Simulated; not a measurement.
**Response to strain in InAs**

Take InAs in the zinc blende structure (space group F-43m, No. 216; a = 6.1096 Å) as the base. Axes: x, y, z lie along the cube axes.

Strains are applied to the cell and any free atomic positions relax.

Computed with r2SCAN (PAW, no SOC).

Candidates:
(a) tensor shear ε_xy = +1.14 %
(b) tensor shear ε_xy = +2.00 %
(c) tensor shear ε_xy = +1.43 %

Notes on the quantities. energy relative to the base: free energy F.

**Question.** By how many meV/atom does each strain raise the energy relative to the base? List the highest first.

**Answer.** (b) tensor shear ε_xy = +2.00 % (+5.4 meV/atom), (c) tensor shear ε_xy = +1.43 % (+2.8 meV/atom), (a) tensor shear ε_xy = +1.14 % (+1.8 meV/atom)

Whether these cells are dynamically stable was not tested. All final runs are without spin polarisation.
